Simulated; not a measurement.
Terminations of the (110) surface of bcc Nb, measured from the surface 'clean 1x1'. Atoms come from or go to: Al: fcc Al, Cr: bcc Cr, antiferromagnetic, In: tetragonal indium, Ir: fcc Ir, Nb: bcc Nb, Pt: fcc Pt, Sb: rhombohedral Sb, Si: silicon, Sn: beta tin, W: bcc W. ΔE is the energy of forming the row's surface from that one (negative: more stable at these reservoirs); the vacuum level's shift is aligned on the shared bottom. No zero-point or thermal terms. These are constructed structures in small cells; real faces may alloy, dewet or reconstruct in larger ones, and not all known structures of the face are among them. Slabs of about 12 Å with all that they carry, Fermi-Dirac smearing of 0.1 eV. Bottom of the slabs: a bare face, its two planes held. Relaxed from the named starts with such symmetry as they have, on meshes of like density; energies extrapolated to zero smearing; no spin-orbit coupling, no U. Spin-polarised runs, if any, are marked in brackets, and their order is one that fits the cell; the others ran without spin. A dash marks a value that is undefined for that row (no clear gap, or no work function of a gapped slab) or was not read reliably on its mesh.

Computed with PBE (plane waves to 420 eV, PAW).

```json
[
 {"surface": "a layer of Pt in place of the second plane", "atoms added per 1x1": "-1 Nb, +1 Pt", "ΔE per 1x1 (eV)": "-0.56", "shift of the vacuum level (eV)": "0.10", "work function (eV)": "4.59"},
 {"surface": "a cell of two sites (a+b, b-a) surface alloy, In on one Nb site of the top plane", "atoms added per 1x1": "+0.5 In, -0.5 Nb", "ΔE per 1x1 (eV)": "(withheld)", "shift of the vacuum level (eV)": "-0.14", "work function (eV)": "4.34"},
 {"surface": "a pseudomorphic layer of Pt in the host's stacking", "atoms added per 1x1": "+1 Pt", "ΔE per 1x1 (eV)": "-1.07", "shift of the vacuum level (eV)": "0.14", "work function (eV)": "4.63"},
 {"surface": "a cell of two sites (a+b, b-a) surface alloy, Sn on one Nb site of the top plane", "atoms added per 1x1": "-0.5 Nb, +0.5 Sn", "ΔE per 1x1 (eV)": "-0.70", "shift of the vacuum level (eV)": "-0.36", "work function (eV)": "4.12"},
 {"surface": "a layer of Si in place of the second plane", "atoms added per 1x1": "-1 Nb, +1 Si", "ΔE per 1x1 (eV)": "(withheld)", "shift of the vacuum level (eV)": "0.22", "work function (eV)": "4.72"},
 {"surface": "a cell of two sites (a+b, b-a) layer of Sn, one a cell, on the site that continues the host's stacking", "atoms added per 1x1": "+0.5 Sn", "ΔE per 1x1 (eV)": "(withheld)", "shift of the vacuum level (eV)": "0.20", "work function (eV)": "4.68"},
 {"surface": "a pseudomorphic layer of Ir in the host's stacking", "atoms added per 1x1": "+1 Ir", "ΔE per 1x1 (eV)": "-0.32", "shift of the vacuum level (eV)": "0.23", "work function (eV)": "4.72"},
 {"surface": "a cell of two sites (a+b, b-a) surface alloy, Sb on one Nb site of the top plane", "atoms added per 1x1": "-0.5 Nb, +0.5 Sb", "ΔE per 1x1 (eV)": "-0.83", "shift of the vacuum level (eV)": "-0.68", "work function (eV)": "3.80"},
 {"surface": "a layer of Cr in place of the third plane [spin start, no net moment]", "atoms added per 1x1": "+1 Cr, -1 Nb", "ΔE per 1x1 (eV)": "0.33", "shift of the vacuum level (eV)": "0.05", "work function (eV)": "4.52"},
 {"surface": "a layer of Al in place of the second plane", "atoms added per 1x1": "+1 Al, -1 Nb", "ΔE per 1x1 (eV)": "-0.17", "shift of the vacuum level (eV)": "0.41", "work function (eV)": "4.90"},
 {"surface": "one added row of Nb in 3", "atoms added per 1x1": "+0.333 Nb", "ΔE per 1x1 (eV)": "0.32", "shift of the vacuum level (eV)": "-0.67", "work function (eV)": "3.83"},
 {"surface": "a pseudomorphic layer of W in the host's stacking", "atoms added per 1x1": "+1 W", "ΔE per 1x1 (eV)": "0.51", "shift of the vacuum level (eV)": "0.19", "work function (eV)": "4.69"}
]
```

**Question.** Fill in the missing entries.

**Answer.** 
- a cell of two sites (a+b, b-a) surface alloy, In on one Nb site of the top plane, ΔE per 1x1 (eV): -0.35
- a layer of Si in place of the second plane, ΔE per 1x1 (eV): -0.51
- a cell of two sites (a+b, b-a) layer of Sn, one a cell, on the site that continues the host's stacking, ΔE per 1x1 (eV): -0.46
